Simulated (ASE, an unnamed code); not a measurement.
A thermal frame of MgH2 (rutile type), cell Mg24H48, started from the crystal [in the CHGNet run: it stayed crystalline; mean temperature 292 K (target 300 K); density 1.40 g/cm³], from MD with the machine-learned potential CHGNet 0.3.0 in ASE at 300 K. DFT level: PBE (plane waves, PAW; the unnamed code).

| Item | Value |
|---|---|
| plane-wave cutoff | 420 eV |
| k-points | Γ only |
| Fermi-Dirac width | 0.026 eV |
| spin | not polarised; no spin-orbit coupling |

A check of the k-sampling: on the last frame of the same run a denser mesh moved the PBE forces by 0.016 eV/Å rms, the static pressure by -0.35 GPa and the free energy by -17 meV/atom. CHGNet's forces on these frames are only 0.61 times the DFT ones, so the atoms are displaced more than DFT's own dynamics would at this temperature.

```xyz
72
Lattice="9.0799 0.0000 0.0000 0.0000 9.0757 0.0000 0.0000 0.0000 9.0934" Properties=species:S:1:pos:R:3 pbc="T T T"
Mg    -0.0673    -0.1659    -0.0824
Mg     1.9504     2.4174     1.2469
H      1.1623     1.4927    -0.2815
H      3.2619     0.9387     1.5563
H      0.6385     3.8357     1.1447
H      3.0934     3.1054    -0.2117
Mg    -0.1317     0.1261     2.8852
Mg     1.9877     2.3200     4.3567
H      0.9502     1.7215     2.7937
H      3.7747     1.4163     4.8917
H      0.9425     3.9356     4.5347
H      3.0659     3.0705     3.0436
Mg    -0.3329     0.1146     5.8271
Mg     1.8332     2.3437     7.3048
H      1.0860     1.4623     5.8353
H      3.2058     0.8474     7.5923
H      0.8164     4.0637     7.4117
H      2.8635     3.1671     5.9127
Mg    -0.0262     4.8858    -0.3482
Mg     2.4855     6.8931     1.5121
H      1.3057     6.2508    -0.1584
H      3.2716     5.2473     1.4234
H      0.7690     8.4306     1.5903
H      3.2309     7.8807    -0.0541
Mg     0.0779     4.6761     2.8443
Mg     1.9476     7.1077     4.4566
H      1.1615     6.1677     2.8166
H      3.3226     5.5607     4.3520
H      0.4435     8.0806     4.4385
H      3.0114     8.1294     3.2856
Mg    -0.2092     4.7019     5.7646
Mg     2.0965     6.9172     7.3656
H      1.1426     6.1441     5.8985
H      3.3794     5.4729     7.4915
H      0.9650     8.4300     7.5821
H      3.0161     7.8564     6.0014
Mg     4.2597     0.3693     0.0425
Mg     7.0301     2.6508     1.2874
H      6.0199     1.6821    -0.0343
H      7.8934     0.7464     1.3893
H      5.5695     4.1308     1.5354
H      8.0257     3.3537    -0.5211
Mg     4.4294     0.4639     3.1049
Mg     6.6993     2.3304     4.4920
H      5.9425     2.0070     2.8110
H      7.8456     0.8443     4.1865
H      5.0366     3.6481     4.5963
H      8.0099     3.0438     3.1637
Mg     4.4376     0.1802     6.1875
Mg     6.9606     2.3211     7.4532
H      6.0050     1.2103     6.0555
H      8.1881     0.8409     7.5342
H      5.1566     3.5973     7.3285
H      7.4330     3.4306     5.7503
Mg     4.3826     4.3631    -0.1396
Mg     6.7473     6.5591     1.6720
H      5.3604     6.0693    -0.1556
H      8.0721     5.1696     1.1932
H      5.2167     8.7189     1.5316
H      7.5415     7.5143     0.0499
Mg     4.3769     4.4205     2.9826
Mg     6.4755     6.9323     4.4316
H      5.5084     5.9727     3.0458
H      8.0227     5.4523     4.1625
H      5.0427     8.3945     4.5248
H      7.5000     7.5494     3.1118
Mg     4.1626     4.5620     5.8480
Mg     6.4678     6.7286     7.6333
H      5.6161     5.9787     5.9316
H      8.0431     5.5633     7.2498
H      5.4364     8.4252     7.6092
H      7.4958     7.6669     6.0595
```

Forces from the machine-learned potential CHGNet 0.3.0 on some atoms (eV/Å):

```tsv
atom	Fx Fy Fz
H3	-0.185 0.006 0.422
H4	-0.112 0.308 0.043
H10	-0.160 -0.204 -0.349
H12	-0.074 -0.018 -0.396
H16	0.208 0.228 -0.140
H17	0.468 -0.502 -0.561
H18	-0.056 0.134 0.107
Mg19	0.043 0.262 0.299
H21	0.000 0.046 0.329
H27	0.315 0.141 -0.065
Mg43	-0.050 -0.114 -0.032
H57	0.161 -0.191 0.311
H64	-0.157 0.088 0.125
H66	0.248 0.347 -0.643
H69	-0.018 0.024 0.079
H70	-0.312 0.176 0.162
```

Problem. Give the DFT forces on the same atoms (eV/Å), the Kohn-Sham gap at the supercell's Γ point.

Solution. 
| atom | Fx Fy Fz |
|---|---|
| H3 | -0.204 0.030 0.473 |
| H4 | -0.199 0.576 -0.062 |
| H10 | -0.354 -0.368 -0.917 |
| H12 | -0.144 0.065 -0.569 |
| H16 | 0.405 0.321 -0.217 |
| H17 | 0.373 -0.667 -0.712 |
| H18 | -0.232 0.049 0.162 |
| Mg19 | 0.076 0.290 0.260 |
| H21 | -0.267 -0.161 0.340 |
| H27 | 0.348 0.235 0.010 |
| Mg43 | 0.085 -0.117 -0.206 |
| H57 | 0.407 -0.261 0.512 |
| H64 | -0.143 0.145 0.328 |
| H66 | 0.270 0.370 -0.763 |
| H69 | 0.083 0.020 0.033 |
| H70 | -0.262 0.105 0.371 |
Kohn-Sham gap at the supercell's Γ point: 3.93 eV
